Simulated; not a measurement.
Start from CdGa$_{2}$Te$_{4}$ (space group I-4, No. 82; a = 6.105 Å, c = 11.788 Å). Axes: x, y, z lie along a, b, c of the conventional cell.

Method: DFT with PBEsol, PAW potentials and a 420 eV plane-wave cutoff, spin-orbit coupling left out.

Now apply this change: the cell is compressed by 1.50 % along z with no lateral relaxation; the atoms relax in the strained cell.

Problem. Predict the stress tensor and what it implies for the stiffness.

Solution. Stress of the strained cell less that of the base (GPa, compression positive):
```
   0.41    0.00    0.00
   0.00    0.41    0.00
   0.00    0.00    0.73
```

Then −Δσ_ii/ε with ε = -0.0150 gives secant stiffness values (nonlinear terms included at this strain): C33 ≈ 48 GPa, C13 ≈ 27 GPa and C23 ≈ 27 GPa.

Whether these cells are dynamically stable was not tested.
